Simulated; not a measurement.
Starting geometry of a relaxation of a model of amorphous Zr₂₀O₄₀, as a machine-learned potential (CHGNet) left it. It is a model cell: composition and starting density were chosen by hand, and all elements were melted together.

```xyz
60
Lattice="8.9574 0.0000 0.0000 0.0000 8.9574 0.0000 0.0000 0.0000 8.9574" Properties=species:S:1:pos:R:3 pbc="T T T"
Zr     0.2287     2.3879     5.7699
Zr     7.5061     5.2560     5.7040
Zr     0.4821     4.9379     8.6903
Zr     3.1657     7.1286     8.4687
Zr     2.9044     2.6714     2.9921
Zr     4.9411     0.1573     2.2651
Zr     8.3070     0.1675     3.1247
Zr     2.4001     8.2805     4.5270
Zr     6.5726     6.6966     0.5252
Zr     5.8075     2.3358     4.8654
Zr     8.9560     7.8253     7.2559
Zr     4.5388     4.0768     0.4516
Zr     7.5168     3.9098     2.3969
Zr     7.0959     1.5003     8.4795
Zr     1.2993     5.5275     3.0226
Zr     4.6608     5.5035     3.7366
Zr     1.2526     1.7819     0.1532
Zr     2.7489     4.2302     6.2640
Zr     5.6750     8.1098     5.6136
Zr     3.9480     1.2207     7.4912
O      7.9346     2.2756     3.7392
O      6.3402     4.2488     4.1091
O      8.2309     5.6218     1.3424
O      4.9637     2.2498     2.8581
O      6.4694     3.2171     0.6779
O      6.3540     0.4412     4.0873
O      0.8010     3.7215     1.8041
O      2.6012     5.0114     8.2794
O      8.9198     0.9103     7.3372
O      0.7282     0.6311     4.7089
O      4.4379     7.6291     3.9071
O      6.7918     7.9894     2.1711
O      2.0574     2.3887     7.0052
O      4.4469     8.1039     7.2274
O      0.6566     4.6363     6.4862
O      4.4639     3.2780     7.4276
O      3.2493     4.7384     2.2898
O      0.9447     7.5525     3.1126
O      7.7786     5.9001     7.7556
O      1.6099     3.3439     4.4779
O      6.0725     1.1008     6.6874
O      3.9258     0.8622     5.3664
O      2.8590     0.6407     2.8226
O      8.6625     0.9891     1.2905
O      5.2083     0.9762     0.3142
O      8.5726     5.1582     3.9535
O      7.7473     7.4784     5.5704
O      4.1857     7.5267     1.2008
O      5.5466     6.0197     5.6357
O      8.7146     3.0326     8.4128
O      2.6267     5.9083     4.6008
O      7.3120     3.2146     6.1892
O      1.8832     7.6876     6.4162
O      2.4665     0.2414     8.6042
O      3.0073     2.6225     0.8181
O      5.7573     5.2589     1.9719
O      4.0583     3.6387     4.7404
O      1.0527     6.9803     8.8524
O      7.2520     8.3440     8.4707
O      4.9920     5.8053     8.4597
```

Method: PBE, scalar-relativistic without spin-orbit coupling (plane waves to 420 eV, PAW). Sampling: the zone centre alone; Fermi-Dirac width 0.02 eV; no spin polarisation. The cell may change its volume and shape.

Cut-offs for bonds: Zr-Zr 3.41 Å, Zr-O 2.70 Å, O-O 1.58 Å. Two cations that share two anions don't count as bonded, nor two that share one unless they lie closer than Zr-Zr 3.32 Å.

Q: What does the relaxation do?

A: The energy falls by 32 meV/atom in 25 steps, and the largest force component goes from 0.62 to 0.012 eV/Å. Self-consistency was reached. The volume changes by +0.4 %, to 721.9 Å³ (the energy change holds a step of up to some meV/atom where a fresh plane-wave basis is taken at the new cell). Stress components of up to 0.0 GPa stay. Mean coordination at one set of cut-offs (metal atoms count anions alone where O, N, F or Cl are present): Zr 6.95 to 6.90, O 3.48 to 3.45.

Q: Which 6 atoms move most, and how (Å, apart from the cell's own change and a common shift)?

A: 
```tsv
atom	dx	dy	dz
Zr15	-0.19	0.43	-0.55
O42	-0.35	-0.46	0.09
O43	-0.19	0.38	-0.38
O55	-0.36	0.37	-0.14
O58	0.19	-0.23	0.41
O52	0.06	-0.42	0.19
```
